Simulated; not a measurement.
# Migration barriers: Ta vacancy in Ta3N5 (Cmcm), charge state -5

Defect migration in Ta3N5 (Cmcm): Ta vacancy, charge state -5. These are PBE, PAW (plane waves to 420 eV) values and carry that method's errors.

96-site cell at the relaxed PBE lattice, the Γ point alone, smearing 0.01 eV, spin-restricted, no finite-size correction. Energies are static. Spin-orbit coupling is left out. The charge state is imposed; whether it is stable for some Fermi level was not computed. Forms of the defect that were not tried may lie lower.

Barriers: single points on a 2×2×2 k-point mesh shifted by half a step at the bands' geometries (they differ from the bands' own by up to 0.24 eV, and are uncertain by about as much).

```json
[
 {"Route": "a nearby Ta atom hops onto the vacant site", "Start site over the lowest site run (eV)": "0.00", "Hop (Å)": "3.07", "Forward barrier (eV)": "3.98", "Backward barrier (eV)": "3.59", "Neighbours at the start": "N at 1.94, N at 1.99, N at 2.05, N at 2.13, N at 2.17, N at 2.30 Å", "Neighbours at the saddle": "N at 1.84, 2 N at 1.96, N at 2.14 Å", "Saddle order": "not checked", "Forward, on the band's own sampling (eV)": "3.91"},
 {"Route": "a nearby Ta atom hops onto the vacant site", "Start site over the lowest site run (eV)": "0.40", "Hop (Å)": "3.13", "Forward barrier (eV)": "4.22", "Backward barrier (eV)": "4.22", "Neighbours at the start": "N at 1.96, N at 2.06, N at 2.07, 2 N at 2.09, N at 2.29 Å", "Neighbours at the saddle": "N at 1.87, N at 1.95, N at 1.97, N at 2.12 Å", "Saddle order": "not checked", "Forward, on the band's own sampling (eV)": "3.97"}
]
```

Paths come from CI-NEB runs.   A further band (a nearby Ta atom hops onto the vacant site, 2.68 Å) gave 2.58 eV forward on its own sampling, 2.92 eV above the lowest site run, but a shoulder points to a second hump between its images, so it is not taken as a result. 1 more band(s) gave no usable saddle point.
